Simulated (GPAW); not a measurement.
Input and output of a self-consistent single point for KTaO₃ (P1, 5 atoms in the cell) (GPAW).

Level of theory: PBEsol, GPAW PAW datasets PBEsol (made by gpaw-setup) (plane waves; GPAW).

The change in words: atoms moved at random. Reference geometry:
```yaml
crystal:
  lattice:
    - [3.99488, 0.00000, 0.00000]
    - [0.00000, 3.99488, 0.00000]
    - [0.00000, 0.00000, 3.99488]
  atoms:
    - { symbol: K, position: [0.50000, 0.50000, 0.50000] }
    - { symbol: Ta, position: [0.00000, 0.00000, 0.00000] }
    - { symbol: O, position: [0.00000, 0.50000, 0.00000] }
    - { symbol: O, position: [0.50000, 0.00000, 0.00000] }
    - { symbol: O, position: [0.00000, 0.00000, 0.50000] }
```

Reference input (self-consistent single point, DFT PBEsol, plane waves, GPAW PAW datasets PBEsol (made by gpaw-setup)): mode = pw; ecut = 950 eV; xc = PBEsol; kpts = 6 6 6; mesh shift (steps) = 0 0 0; occupations.name = fixed-uniform; nbands = -4; convergence.density = 1e-05 e/electron; convergence.energy = 1e-05 eV/electron; convergence.bands = -2; symmetry.symmorphic = false; symmetry.tolerance = 0.0005. This run's input differs from it in these lines:

```diff
@@ -8,7 +8,7 @@
                     [0.000000, 0.000000, 3.994880]],
-              scaled_positions=[[0.500000, 0.500000, 0.500000],
-                                [0.000000, 0.000000, 0.000000],
-                                [0.000000, 0.500000, 0.000000],
-                                [0.500000, 0.000000, 0.000000],
-                                [0.000000, 0.000000, 0.500000]],
+              scaled_positions=[[0.514484, 0.521612, 0.488513],
+                                [-0.015831, 0.013323, -0.010676],
+                                [0.007028, 0.465909, -0.001398],
+                                [0.502951, 0.000627, 0.013673],
+                                [-0.008631, -0.001471, 0.509888]],
               pbc=True)
```

Output (repeated stretches shortened):

```
     iter     time        total  log10-change:
                         energy   eigst   dens
iter:   1 --:--:--   -46.662260   +0.48
iter:   2 --:--:--   -45.212911   -0.51  -0.97
iter:   3 --:--:--   -41.568165   +0.04  -1.02
iter:   4 --:--:--   -41.668470   -1.00  -1.39
iter:   5 --:--:--   -41.862753   -1.59  -1.44
   [... 4 lines left out ...]
iter:  10 --:--:--   -41.618518   -3.93  -2.48
iter:  11 --:--:--   -41.617268   -2.19  -2.52
iter:  12 --:--:--   -41.613285   -3.65  -2.64
iter:  13 --:--:--   -41.613059   -4.35  -3.15
iter:  14 --:--:--   -41.613010c  -4.81  -3.26
iter:  15 --:--:--   -41.613011c  -5.48  -3.28
iter:  16 --:--:--   -41.613030c  -5.71  -3.34
iter:  17 --:--:--   -41.613029c  -5.48  -3.41
iter:  18 --:--:--   -41.613027c  -6.04  -3.67
   [... 2 lines left out ...]
iter:  21 --:--:--   -41.613027c  -5.96  -4.10
iter:  22 --:--:--   -41.613024c  -6.40  -4.21
iter:  23 --:--:--   -41.613024c  -7.00  -4.43
iter:  24 --:--:--   -41.613024c  -7.30  -4.45
iter:  25 --:--:--   -41.613024c  -7.64c -4.60
iter:  26 --:--:--   -41.613024c  -7.40c -4.63
iter:  27 --:--:--   -41.613024c  -7.98c -4.74
iter:  28 --:--:--   -41.613024c  -7.68c -4.79
iter:  29 --:--:--   -41.613024c  -9.04c -5.19c
Converged after 29 iterations.

Dipole moment: (1.795121, -1.117929, -0.736670) |e|*Ang

Energy contributions relative to reference atoms: (reference = -446508.466677)

Kinetic:        +40.270586
Potential:      -44.194420
External:        +0.000000
XC:             -37.683295
Entropy (-ST):   +0.000000
Local:           -0.005895
SIC:             +0.000000
--------------------------
Free energy:    -41.613024
Extrapolated:   -41.613024

Showing only first 2 kpts
 Kpt  Band  Eigenvalues  Occupancy
  0    18      4.32736    2.00000
  0    19      4.43275    2.00000
  0    20      7.74311    0.00000
  0    21      7.96457    0.00000

  1    18      4.19742    2.00000
  1    19      4.27677    2.00000
  1    20      8.01526    0.00000
  1    21      8.45571    0.00000

Fermi level: 6.49580

Gap: 2.495 eV
Transition (v -> c):
   [... lines left out ...]
Direct gap: 3.310 eV
   [... lines left out ...]

Forces in eV/Ang:
  0 K    -0.35324   -0.29525    0.12554
  1 Ta    0.41878   -1.24914    0.22548
  2 O     0.04733    2.68735    0.19588
  3 O    -0.34216   -0.57557   -0.07204
  4 O     0.22922   -0.56671   -0.47504

Stress tensor:
    -0.008761    -0.004073     0.000180
    -0.004073    -0.064040    -0.001426
     0.000180    -0.001426    -0.014335
Stress (GPa, Voigt): [ -1.4037 -10.2603  -2.2968  -0.2285   0.0289  -0.6526]
```

The run converged in 29 iterations. GPAW prints stress with tension positive. Against the reference run the free energy goes up by 42.7 meV/atom, the largest force goes from 0.000 to 2.695 eV/Å and the gap on the mesh goes from 2.076 to 2.495 eV.

At such cutoffs GPAW's stress carries a finite-basis (Pulay) error, which enters relaxed cells too; its log prints stress with tension positive.

The starting cell comes from a database of computed structures (which also holds hypothetical and non-ambient phases and stackings), without a prior relaxation at this level. For this run, on top of that: atoms moved at random. Spin-orbit coupling is off. Forces in this geometry exceed 1 eV/Å.

Cost on one core of a shared machine: roughly 3 min.
